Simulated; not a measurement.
## GaN under a change: Bi on a N site, symmetric start

Consider a 16-atom supercell of GaN in the zinc blende structure (space group F-43m, No. 216; a = 4.498 Å) at its relaxed geometry.

The change: a neutral Bi on a N site, symmetric start, atoms relaxed at fixed cell.

Computed with r2SCAN (PAW; 500 eV plane waves; without spin-orbit coupling). k-mesh 5×5×5 (Γ-centred); smearing 0.01 eV (Fermi–Dirac).

| quantity | base | changed | shift |
|---|---|---|---|
| pressure | 0.0 GPa | 34.0 GPa | +34.0 GPa |
| largest displacement of a host atom from its site in the perfect cell | – | 0.36 Å | – |
| mean distance from the defect site to its nearest host atoms | 1.95 Å | 2.31 Å | +0.36 Å |

Cost of the whole job for the changed cell (relaxation, final SCF and bands): roughly 13 core-minutes.

Other magnetic orders, which the real material may have, were not ruled out. The cell is small, so the values are those of an ordered compound at a high defect concentration; dilute-limit values will differ. A case with no gap was solved on a k-mesh chosen for an insulator, which is coarse for it. The defect started on the symmetric site and kept its symmetry, so it may sit on a saddle. Seeded moments were not kept for Bi on a N site. The defect cell is spin-polarised and ends with 0.1 μB. This is not the structure that GaN has at room temperature and ambient pressure.
